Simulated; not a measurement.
LiH (rock salt), cell Li32H32, at 150 K and a fixed volume of 8.49 Å³/atom (total pressure 1.2 GPa in the classical run, on this k-sampling). Calculation: PBE (plane waves, PAW). k-points: Γ only. The nuclei were sampled twice by Langevin dynamics: as classical particles (1.8 ps), and as quantum particles by path-integral MD with a ring of 13 beads (0.4 ps). The classical run's thermal shifts were scaled from its mean of 149 K to the target. k_BT = 12.9 meV.

Are classical nuclei good enough here for the energy, the pressure and the atoms' spread?

The quantum kinetic energy is 2.81 times 3k_BT/2; the total energy differs by +69 ± 1 meV/atom and the pressure by +1.23 ± 0.02 GPa. U_iso of H goes from 0.0070 Å² to 0.022 Å²; U_iso of Li goes from 0.0069 Å² to 0.0099 Å². Classical nuclei miss much here.
